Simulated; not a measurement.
# Defect calculation: V_W+In_W in bcc W

All values below come from PBE, PAW (plane waves to 420 eV). Set-up: 54-site cell; 4×4×4 shifted k-points; start: the W site; W 2.76 Å away; no spin–orbit coupling; finite-size errors of tenths of an eV; the relaxation kept the symmetry of the starting site; relaxed from one start, so a lower configuration may exist.

Neighbours after relaxation, in Å: of the emptied site: In 2.42; of the In atom: W 2.76, W 2.76, W 2.76.

Formation energies E_f are those of the neutral cell. Chemical conditions: host crystal and elements as references (Δμ(W) = 0.00 eV, Δμ(In) = 0.00 eV; In taken from its element, since no compound that bounds it was computed at this level; only phases computed here count, gases as isolated molecules at 0 K). Reference phases: In: tetragonal indium, W: bcc W.

The name describes the start; the neighbours show where the atoms ended.

```json
[
 {"charge": "0", "moment (μB)": "not spin-polarised", "point group": "C3v", "largest move off a lattice site (Å)": "0.34", "E_f, host crystal and elements as references (eV)": "4.31"}
]
```

Point groups are those of the whole cell at tolerances of 0.03 and 0.1 Å ("near" where only the looser one holds); none is given for unsettled states.

All states together cost around 90 core-minutes (rough).
